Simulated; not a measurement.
ZrSiO4 (I4₁/amd, No. 141), treated with PBE0 (plane waves, PAW).

Numerical settings: plane-wave cutoff 460 eV, 6×6×6 k mesh, Fermi–Dirac smearing 0.01 eV, scalar-relativistic PAW data made under PBE.

Cell (relaxed with PBEsol):

ZrO₄Si has the tetragonal space group I4₁/amd, origin choice 1 (No. 141), Pearson symbol tI24. Cell: a = 6.617 Å, b = 6.617 Å, c = 5.977 Å, α = 90.00°, β = 90.00°, γ = 90.00°. Zr on 4a is coordinated by 4 O at 2.129 Å and 4 O at 2.264 Å. Si on 4b sees 4 O at 1.631 Å (tetrahedral). O on 16h has 1 Si at 1.631 Å and 1 Zr at 2.129 Å and 1 Zr at 2.264 Å. (Neighbours: up to the widest gap in distance over summed covalent radii, below 1.35, at either atom; cation-cation and far metal-metal contacts left out.)
(The calculation used a cell of 12 atoms; values per cell refer to that cell.)

What does this level give for the band gap and smallest direct gap on the k points sampled?


- band gap = 7.31 eV
- smallest direct gap on the k points sampled = 7.60 eV

Measured, for comparison: band gap 6 eV (temperature not stated, no zero-point or thermal correction, experimental value as cited; as tabulated in Pruneda and Artacho (2005), arXiv:cond-mat/0410737).

Note: cell and atoms aren't relaxed at this level (largest force component 0.33 eV/Å, pressure -1.1 GPa).

Spin–orbit coupling is not included.

Static lattice: no zero-point or thermal effects.

The program is an electronic-structure code.
